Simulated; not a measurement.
The reference is InAs in the zinc blende structure (space group F-43m, No. 216).

```xyz
2
Lattice="0.0000 3.0130 3.0130 3.0130 0.0000 3.0130 3.0130 3.0130 0.0000" Properties=species:S:1:pos:R:3 pbc="T T T"
In     0.0000     0.0000     0.0000
As     1.5065     1.5065     1.5065
```

Cartesian axes are those of the cell as printed.

Method: LDA (PAW, no spin-orbit coupling).

Base values:

The pressure comes out as 0.0 GPa. There is no gap: LDA puts the s-like level at Γ below the p-like triplet, an inverted order, whereas real InAs is a semiconductor with a direct gap.

One thing is altered: biaxial strain +2.08 %, plane normal [111], relaxed out of plane (Cartesian); in-plane vectors clamped, the third vector and the atoms free.

Predict the new valley order, energy relative to the base and pressure.

The valley order (the lowest conduction-band minima on the path, energy above the VBM, named in the base's zone) amounts to Γ 0.04 eV (a p-like level that the strain splits from the triplet, not the s-like valley of real InAs, which LDA leaves below the valence top); L along [111] 0.39 eV; L along [1-1-1] 0.73 eV; X along [001] 1.30 eV; the energy rises by 8.7 meV/atom; the pressure (mean of the normal stresses, compression positive) goes from zero to -1.6 GPa.

No phonon test of stability was made. All final runs are without spin polarisation.
